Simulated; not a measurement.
Input:

```xyz
10
Lattice="5.3891 0.0000 0.0000 0.0000 5.3891 0.0000 0.0000 0.0000 3.9120" Properties=species:S:1:pos:R:3 pbc="T T T"
Li     0.0000     2.6945     1.9560
Li     2.6945     0.0000     1.9560
Ta     2.6945     2.6945     0.0000
Ta     0.0000     0.0000     0.0000
O      2.6945     2.6945     1.9560
O      0.0000     0.0000     1.9560
O      0.9637     3.6583     0.0000
O      4.4254     1.7308     0.0000
O      1.7308     0.9637     0.0000
O      3.6583     4.4254     0.0000
```

No spin polarisation.

Method: PBEsol, PAW, 420 eV (no SOC). Settings: 6×6×9 k-points, 0.05 eV Fermi–Dirac smearing.

Task: Predict the in-plane stress, gap character and smallest direct gap.

Result: 
* **Mean in-plane stress (compression positive)**: -1.3 GPa
* **Gap character**: indirect, Z → Γ
* **Smallest direct gap**: 2.74 eV

Spin-orbit coupling, missing from the scalar runs, can matter with Ta. The cells carry an imposed strain or load. Stability against distortions was not tested. The cell was made from LiTaO$_{3}$ (space group P4/mbm, No. 127; a cell from a computed database, its experimental status unchecked) by this change: biaxial strain +0.37 %, plane normal [001], relaxed out of plane.
